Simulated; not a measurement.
This concerns the reaction energy. Reaction: EuO (gas) → Eu (bcc) + O (atom). A negative value means that the right-hand side lies lower.

Eu (bcc, Im-3m), 1 atom in the cell; spin state with PBE: net moment 7.3 μB a cell, k-point mesh 20×20×20 on the run's own vectors. Conventional cell: a = b = c = 4.389 Å, α = β = γ = 90.00°.

An isolated O atom (triplet) in a box of 11 × 11 × 12 Å.

An isolated EuO molecule (8-fold spin state) in a box of 11 × 11 × 14 Å.

Computed with an electronic-structure code (plane waves, PAW), the program's default PAW set, cutoff 420 eV, 500 eV for r2SCAN. The structures are at rest with PBE; other levels are single points on them. Neutral cells; Fermi-Dirac smearing of at most 0.10 eV in the solids, energies taken to zero width. The lattices are those relaxed with PBE, so at other levels the solids can be strained, which adds to the spread. A dispersion term (D3(BJ), or D4 for r2SCAN) was computed beside these levels and is taken off wherever the name lacks it. Static lattices, no vibrational contributions. The runs are scalar-relativistic, without spin-orbit coupling. Runs with 4f elements can settle in higher electronic states, so these values are less sure. Spin states are those reached from the starting moments, not proven ground states.

**Question.** What is the computed value (r2SCAN)?

**Answer.** 3.73 eV, for EuO (gas) → Eu (bcc) + O (atom).

**Question.** List the value at the remaining levels and say how far they part.

**Answer.** 
| Method | value (eV) | less r2SCAN |
|---|---|---|
| PBE | 4.06 | 0.33 |

The levels span 0.33 eV, from r2SCAN (3.73) to PBE (4.06).

The program is a quantum-chemistry and plane-wave code.
